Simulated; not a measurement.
Base system: CaS in the rock salt structure (space group Fm-3m, No. 225; a = 5.712 Å). Axes: x, y, z lie along the cube axes.

Method: plane-wave PAW DFT at the PBE level (unnamed code 420 eV), no spin-orbit coupling.

It is then changed as follows: the cell is scaled by 0.9900 in all directions, atoms relaxed at fixed cell.

Question: Predict the stress tensor and what it implies for the stiffness.

Answer: Stress of the strained cell less that of the base (GPa, compression positive):
```
   1.83    0.00    0.00
   0.00    1.83    0.00
   0.00    0.00    1.83
```

Then B = −ΔP/(ΔV/V₀) with ΔV/V₀ = -0.0297 gives secant stiffness values (nonlinear terms included at this strain): B ≈ 62 GPa.

Stability against distortions was not tested.
